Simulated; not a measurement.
System: AlB2-type AlB2. Method: r²SCAN-D4 (PAW).

Settings: plane-wave cutoff 560 eV, 24×24×18 k mesh (along the axes of the cell as run), Fermi–Dirac smearing 0.05 eV, scalar-relativistic PAW data made under PBE.

Cell (relaxed at this level):

```xyz
3
Lattice="1.4918 -2.5839 0.0000 1.4918 2.5839 0.0000 0.0000 0.0000 3.2528" Properties=species:S:1:pos:R:3 pbc="T T T"
Al     0.0000     0.0000     0.0000
B      1.4918     0.8613     1.6264
B      1.4918    -0.8613     1.6264
```

**Question.** Give the computed bulk modulus B0 and pressure derivative B′ of the bulk modulus.

**Answer.** 
bulk modulus B0: 192 GPa
pressure derivative B′ of the bulk modulus: 3.9

The run finds no gap.

Measured, for comparison: bulk modulus 170 ± 1 GPa (300 K, not corrected to a static lattice, Al-deficient sample, Al0.89B2; as tabulated in Loa et al. (2002), arXiv:cond-mat/0206051). Computed (rounded) less measured: bulk modulus +13 %.

Note: the bulk modulus comes from volumes at which shape and atoms were relaxed.

Computed values are for the static lattice.

The program is a code for electronic structure.
